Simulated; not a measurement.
Take LaAlO3 (space group R-3c, No. 167; a = 5.413 Å, c = 13.193 Å (hexagonal axes)) as the base.

(Cell as relaxed with PBE.)

Levels (PAW): PBE (420 eV, no spin-orbit coupling); PBEsol (420 eV, no spin-orbit coupling).

Each level relaxes its own structure.

| base | PBE | PBEsol |
|---|---|---|
| volume per atom | 11.16 Å³ | 10.80 Å³ |
| lattice parameter a | 5.413 Å | 5.353 Å |
| band gap | 4.02 eV | 3.94 eV |

Now apply this change: the cell is scaled by 1.0034 in all directions, atoms relaxed at fixed cell.

```json
[
 {"quantity": "shift of the gap caused by the change", "PBE": "+0.01 eV", "PBEsol": "+0.02 eV"},
 {"quantity": "smallest direct gap", "PBE": "4.09 eV", "PBEsol": "3.99 eV"},
 {"quantity": "gap character", "PBE": "indirect, F → Γ", "PBEsol": "indirect, F → Γ"},
 {"quantity": "band gap", "PBE": "4.04 eV", "PBEsol": "3.96 eV"}
]
```

PBE's smallest direct gap lies 0.10 eV above PBEsol's; PBE's band gap lies 0.08 eV above PBEsol's; the two agree on the gap character. Neither level is exact; PBEsol is the comparison here, not a measurement.

The cells carry an imposed strain or load. Stability against distortions was not tested.
